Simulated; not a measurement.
The parent structure is NbRu (space group P4/mmm, No. 123; a = 3.021 Å, c = 3.392 Å).

Structures relaxed with the program, PBEsol, PAW, cutoff 420 eV, no spin-orbit coupling.

Base:

Simulated powder pattern, Co Kα, λ = 1.79026 Å (kinematic, ideal powder, no thermal factors, no anomalous dispersion; the 10 strongest lines at most, above 2 %, up to 2θ = 90°):

```csv
2θ (°),I/Imax (%),hkl
46.76,100,(101)
49.56,42,(110)
63.71,9.9,(002)
72.70,13,(200)
84.75,18,(112)
```

It is then changed as follows: every Nb is replaced by Sb; the structure is relaxed again.

After the change:

Simulated powder pattern, Co Kα, λ = 1.79026 Å (kinematic, ideal powder, no thermal factors, no anomalous dispersion; the 10 strongest lines at most, above 2 %, up to 2θ = 90°):

```csv
2θ (°),I/Imax (%),hkl
45.61,100,(101)
47.43,45,(110)
63.55,9.3,(002)
69.33,14,(200)
83.00,18,(112)
86.99,33,(211)
```

The indices refer to each structure's own conventional cell; one index is shown for lines that coincide.

Stability against distortions was not tested. As relaxed here, RuSb is a hypothetical phase, not in the database extracts checked. All final runs are without spin polarisation. An odd electron count without spin: RuSb and NbRu. RuSb has a high density of states at the Fermi level and may be magnetic at this level.
